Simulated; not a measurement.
# SiSe₂ (model structure, started from the 3R-MoS2 type, R3m, No. 160, 3 atoms in the cell): equilibrium lattice constant a by level of theory

No measured value is used here. Cell and atoms were relaxed at each level. The layers end much further apart under PBE (c = 19.50 Å) than under PBEsol (16.81 Å) or PBE-D3(BJ) (16.88 Å), so the values of a belong to weakly coupled layers under PBE and to closely packed ones under the other two.

| level (code) | value (Å) |
|---|---|
| PBE | ___ |
| PBEsol | 3.482 |
| PBE-D3(BJ) | 3.480 |

Question: Fill in the missing entries.

Answer: 
- PBE, value (Å): 3.451

The program's density-functional and Hartree–Fock values are scalar-relativistic unless marked +SOC, with PAW data made under PBE.

A model structure was made by putting elements into a prototype or built by hand; it is no filed structure, need not be a known phase, and can be a saddle point held by its symmetry.
